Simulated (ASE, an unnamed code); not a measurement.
One thermal frame of CuZn (CsCl type; fully ordered), cell Zn27Cu27, started from the crystal [in the CHGNet run: it stayed crystalline; mean temperature 297 K (target 300 K); density 8.05 g/cm³, volume +4 % from the start crystal's], 300 K, computed in the unnamed code (plane waves, PAW) at several levels on the same positions and k-sampling (one point, (1/4, 1/4, 1/4)); no spin polarisation or spin-orbit coupling.

The frame comes from MD with CHGNet (ASE). The base level is PBE (cutoff 420 eV), whose static pressure on this k-sampling is 0.4 GPa. On the run's last frame a denser k-mesh moved the forces by 0.035 eV/Å rms, the static pressure by 0.46 GPa and the free energy by 35 meV/atom, which is about how far such values are converged. CHGNet's forces on these frames are only 0.68 times the DFT ones, so the atoms are displaced more than DFT's own dynamics would at this temperature. That check is the base level's. Differences between levels on one k-sampling err less than the absolute values. Cutoffs of the other levels: 500 eV for r2SCAN, the files' default (420 eV for most) otherwise. Volume per atom 13.30 Å³.

```csv
level,static pressure less the base's (GPa),rms force change from the base (eV/Å),cost
PBE,0,0,(base)
r2SCAN,…,0.03,around 7 core-minutes (rough)
```

Complete the blanks.


- r2SCAN, static pressure less the base's (GPa): -5.2

The unnamed code is a first-principles code.
